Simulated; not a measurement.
```yaml
crystal:
  lattice:
    - [0.01221, 1.81378, 1.81378]
    - [1.81378, 0.01221, 1.81378]
    - [1.81378, 1.81378, 0.01221]
  atoms:
    - { symbol: B, position: [0.00006, 0.00006, 0.00006] }
    - { symbol: N, position: [0.24994, 0.24994, 0.24994] }
```

The numbers are results of r2SCAN, rigid bands (plane waves, PAW, scalar-relativistic), not measurements. Condition of this run: uniaxial stress along [111] of -9 GPa (compression positive) (the target of the relaxation). Geometry: cell and atoms relaxed with PBEsol, then loaded as said.

Problem. What conductivity effective mass do dilute holes have at 300 K, from the conductivity averaged over directions?

Solution. 0.68 mₑ. The stress makes it anisotropic: holes are heavier along [111] than across it.

Problem. Predict the electron conductivity mass (n e² τ/σ) at 300 K, from the conductivity averaged over directions.

Solution. 0.38 mₑ.

Problem. And the band gap?

Solution. 4.98 eV at this level; semilocal functionals usually fall short of the measured gap.

Rigid bands, one relaxation time for all states, no polarons. Spin-orbit coupling is left out. Geometry: cell and atoms relaxed with PBEsol.
